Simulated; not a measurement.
What F interstitial (started 2.12 Å from the nearest host atom), symmetric start does to KF

Start from a 16-atom supercell of KF in the rock salt structure (space group Fm-3m, No. 225; a = 5.421 Å) at its relaxed geometry.

The change: one F atom is added in an open site, starting 2.12 Å from the nearest host atom, atoms relaxed at fixed cell.

The values are results of DFT with PBE, PAW potentials and a 420 eV plane-wave cutoff, no SOC, earlier PAW set, not measurements. Γ-centred 4×4×4 mesh, Fermi–Dirac width 0.01 eV.

```csv
quantity,base,changed,shift
pressure,0.0 GPa,2.1 GPa,+2.1 GPa
final site of the added atom,–,between two host F (its nearest neighbours) with 4 K further out at 2.36–2.72 Å,–
```

Final structure:

```xyz
17
Lattice="0.0000 5.4208 5.4208 5.4208 0.0000 5.4208 5.4208 5.4208 0.0000" Properties=species:S:1:pos:R:3 pbc="T T T"
K     -0.2336    -0.2336    -0.0932
K      2.9439     2.9439    -0.0932
K      2.6230     0.0874     2.6532
K      5.4451     2.6860     2.7836
K      0.0874     2.6230     2.6532
K      2.6860     5.4451     2.7836
K      2.6752     2.6752     5.4720
K      5.4560     5.4560     5.4720
F      2.8028     2.8028     2.8121
F      5.3284     5.3284     2.8121
F      5.2729     2.8583     5.4477
F      8.0652     5.4867     5.4378
F      2.8583     5.2729     5.4477
F      5.4867     8.0652     5.4378
F      5.3847     5.3847     8.1563
F      8.1672     8.1672     8.1563
F      1.3552     1.3552     0.6137
```

Cost of the whole job for the changed cell (relaxation, final SCF and bands): roughly 6 core-minutes.

The cell is small, so the values are those of an ordered compound at a high defect concentration; dilute-limit values will differ. The defect started on the symmetric site and kept its symmetry, so it may sit on a saddle. The defect cell is spin-polarised and ends with 1.0 μB.
